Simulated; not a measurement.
**Cd(Se,Te): Cd₂SeTe**

A 32-atom cell of Cd(Se,Te) started in the zinc blende structure, site fractions Se 0.500, Te 0.500, short-range order -0.12 among the nearest mixed sites (0 is random, a negative value favours unlike neighbours), space group P1 at the end.

The mixing enthalpy is taken against the end members in the zinc blende type (which need not be the stable form of CdSe), relaxed in the same cell and mesh.

All values below come from PBE (plane waves to 420 eV, PAW). Spin–orbit coupling is left out; with elements this heavy it can move edges by tenths of an eV. Its k-point mesh 3×3×3, Fermi–Dirac width 0.01 eV.

- volume per atom: 32.84 Å³
- Cd–Se bonds (within 1.22 times the sum of covalent radii): 2.706 Å on average, from 2.684 to 2.728 (32)
- Cd–Te bonds (within 1.22 times the sum of covalent radii): 2.845 Å on average, from 2.829 to 2.861 (32)
- mixing enthalpy per site of the mixed sublattice: 22 meV
- departure of the mean lattice parameter from Vegard's line: under 0.15 %, inside the noise of the relaxations
- PBE gap over the mesh and listed points off it: 0.40 eV
- gap bowing from this cell (PBE): 0.6 eV

```yaml
crystal:
  lattice:
    - [-6.40763, 6.40239, 6.40498]
    - [6.40797, -6.40196, 6.40489]
    - [6.40774, 6.40207, -6.40455]
  atoms:
    - { symbol: Cd, position: [0.00232, 0.26306, 0.74891] }
    - { symbol: Cd, position: [0.00723, 0.49587, 0.49528] }
    - { symbol: Cd, position: [0.99069, 0.73803, 0.25098] }
    - { symbol: Cd, position: [0.25187, 0.98661, 0.75087] }
    - { symbol: Cd, position: [0.01071, 0.00870, 0.01046] }
    - { symbol: Cd, position: [0.24917, 0.26034, 0.50163] }
    - { symbol: Cd, position: [0.23879, 0.49193, 0.23561] }
    - { symbol: Cd, position: [0.49343, 0.74023, 0.75090] }
    - { symbol: Cd, position: [0.24924, 0.73794, 0.99006] }
    - { symbol: Cd, position: [0.51163, 0.01175, 0.51341] }
    - { symbol: Cd, position: [0.48752, 0.24980, 0.24901] }
    - { symbol: Cd, position: [0.73553, 0.49147, 0.74909] }
    - { symbol: Cd, position: [0.49656, 0.50963, 0.99875] }
    - { symbol: Cd, position: [0.74927, 0.74921, 0.48939] }
    - { symbol: Cd, position: [0.76575, 0.00452, 0.26491] }
    - { symbol: Cd, position: [0.76060, 0.26068, 0.00132] }
    - { symbol: Se, position: [0.24826, 0.49786, 0.99646] }
    - { symbol: Se, position: [0.24786, 0.73961, 0.74583] }
    - { symbol: Te, position: [0.24801, 0.00169, 0.49960] }
    - { symbol: Te, position: [0.50153, 0.25493, 0.99968] }
    - { symbol: Se, position: [0.24798, 0.25638, 0.25418] }
    - { symbol: Se, position: [0.49420, 0.49773, 0.75014] }
    - { symbol: Te, position: [0.49471, 0.74502, 0.49652] }
    - { symbol: Te, position: [0.75104, 0.00167, 0.00327] }
    - { symbol: Te, position: [0.50176, 0.99822, 0.24972] }
    - { symbol: Se, position: [0.75626, 0.25658, 0.75420] }
    - { symbol: Te, position: [0.75221, 0.49833, 0.50044] }
    - { symbol: Te, position: [0.99844, 0.74499, 0.99997] }
    - { symbol: Se, position: [0.74810, 0.74821, 0.24570] }
    - { symbol: Te, position: [0.00201, 0.00543, 0.74998] }
    - { symbol: Se, position: [0.00532, 0.25530, 0.50372] }
    - { symbol: Se, position: [0.00201, 0.49827, 0.25003] }
```
